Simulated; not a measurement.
Base system: KNbO3 (space group P4mm, No. 99; a = 3.9920 Å, c = 4.2285 Å). Axes: x, y, z lie along a, b, c of the conventional cell.

Perturbation: strain tensor (xx, yy, zz, yz, xz, xy) = (−0.07, +0.46, +1.90, +0.16, −1.28, +0.98) %; the atoms relax in the strained cell.

Level of theory: Kohn–Sham DFT with the PBE functional, run with PAW and 420 eV plane waves, spin-orbit coupling left out, earlier PAW set.

Give the band edges at the high-symmetry points of the new zone, measured from its valence-band maximum.


| point | valence edge (eV) | conduction edge (eV) |
|---|---|---|
| Γ | -0.86 | 1.97 |
| X | -0.82 | 2.08 |
| Y | -1.46 | 3.05 |
| Z | -1.49 | 2.98 |
| R₂ | 0.00 | 4.77 |
| T₂ | -0.02 | 4.33 |
| U₂ | -0.48 | 4.06 |
| V₂ | -0.47 | 4.11 |

The gap is 1.97 eV, indirect, R₂ → Γ.

Stability against distortions was not tested. This is not the structure that KNbO3 has at room temperature and ambient pressure. Labels are those of the standard path for the cell's own space group.
